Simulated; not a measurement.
The reference is CaS in the rock salt structure (space group Fm-3m, No. 225; a = 5.712 Å). Axes: x, y, z lie along the cube axes.

Calculations: PBE, no spin-orbit coupling.

Modification: uniaxial strain ε_zz = −3.00 %, all other strain components held at zero; the atoms relax in the strained cell.

**Question.** Predict the stress tensor and what it implies for the stiffness.

**Answer.** Stress of the strained cell less that of the base (GPa, compression positive):
```
   0.75    0.00    0.00
   0.00    0.75    0.00
   0.00    0.00    4.48
```

Then −Δσ_ii/ε with ε = -0.0300 gives secant stiffness values (nonlinear terms included at this strain): C33 ≈ 149 GPa, C13 ≈ 25 GPa and C23 ≈ 25 GPa.

As a check, the harmonic strain energy −½ V₀ Δσ:ε is 9.8 meV/atom; the computed energy rise is 9.1 meV/atom.

No phonon test of stability was made.
